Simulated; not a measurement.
Cell of (GaN)4/(MgO)4 wurtzite (10-10) superlattice on GaN (MgO held in this type, which need not be the stable form), relaxed at this level with a, b, angles of the cell held:

```xyz
32
Lattice="3.2181 0.0000 0.0000 0.0000 5.2437 0.0000 0.0000 0.0000 22.6867" Properties=species:S:1:pos:R:3 pbc="T T T"
Ga     0.0000    -0.0108     0.0587
N      0.0000     1.9171     0.0401
Ga     1.6091     2.5424     0.9466
N      1.6091     4.5261     0.9168
Ga     1.6091    -0.0648     2.7967
N      1.6091     1.9077     2.8194
Ga     0.0000     2.5512     3.7368
N      0.0000     4.5277     3.7151
Ga     0.0000    -0.0706     5.5795
N      0.0000     1.9058     5.6012
Ga     1.6091     2.5570     6.5196
N      1.6091     4.5296     6.4970
Ga     1.6091    -0.0795     8.3697
N      1.6091     1.9042     8.3995
Ga     0.0000     2.6110     9.2577
N      0.0000     4.5390     9.2762
Mg     0.0000     0.0088    11.1936
O      0.0000     2.0358    11.1542
Mg     1.6091     2.6753    12.1481
O      1.6091     4.6710    12.2091
Mg     1.6091     0.0491    14.0858
O      1.6091     2.0580    14.0430
Mg     0.0000     2.6734    15.0369
O      0.0000     4.6802    15.0748
Mg     0.0000     0.0515    16.9662
O      0.0000     2.0583    16.9282
Mg     1.6091     2.6709    17.9172
O      1.6091     4.6798    17.9601
Mg     1.6091     0.0534    19.8550
O      1.6091     2.0491    19.7939
Mg     0.0000     2.6307    20.8095
O      0.0000     4.6577    20.8489
```

These are PBE (plane waves to 420 eV, PAW) values and carry that method's errors. Spin–orbit coupling is left out. Its k-point mesh 7×5×1, Fermi–Dirac width 0.01 eV.

Problem. Give the plane-averaged electrostatic potential energy of an electron along the normal (the smooth PAW potential), about its mean over the cell.

Solution. 
| z (Å) | V (eV) |
|---|---|
| 0.000 | -2.39 |
| 0.425 | -3.83 |
| 0.709 | -3.67 |
| 1.134 | -1.17 |
| 1.560 | 3.60 |
| 1.843 | 5.16 |
| 2.269 | 2.70 |
| 2.694 | -1.84 |
| 3.119 | -3.46 |
| 3.403 | -3.47 |
| 3.828 | -1.92 |
| 4.254 | 2.56 |
| 4.537 | 4.88 |
| 4.963 | 3.60 |
| 5.388 | -1.09 |
| 5.672 | -2.92 |
| 6.097 | -3.55 |
| 6.522 | -2.49 |
| 6.948 | 1.54 |
| 7.231 | 4.40 |
| 7.657 | 4.42 |
| 8.082 | -0.11 |
| 8.366 | -2.68 |
| 8.791 | -3.88 |
| 9.216 | -2.94 |
| 9.500 | -0.86 |
| 9.925 | 4.02 |
| 10.351 | 5.61 |
| 10.634 | 3.06 |
| 11.060 | -3.15 |
| 11.485 | -2.72 |
| 11.911 | -3.02 |
| 12.194 | -3.80 |
| 12.619 | 1.43 |
| 13.045 | 5.59 |
| 13.328 | 5.16 |
| 13.754 | -0.62 |
| 14.179 | -3.79 |
| 14.463 | -2.40 |
| 14.888 | -3.59 |
| 15.314 | -1.45 |
| 15.597 | 3.00 |
| 16.023 | 5.59 |
| 16.448 | 2.36 |
| 16.873 | -3.47 |
| 17.157 | -3.35 |
| 17.582 | -2.53 |
| 18.008 | -3.47 |
| 18.291 | 0.05 |
| 18.717 | 5.37 |
| 19.142 | 4.72 |
| 19.426 | 0.76 |
| 19.851 | -3.92 |
| 20.276 | -2.24 |
| 20.702 | -3.79 |
| 20.985 | -2.74 |
| 21.411 | 3.67 |
| 21.836 | 5.54 |
| 22.120 | 3.59 |
| 22.545 | -1.27 |
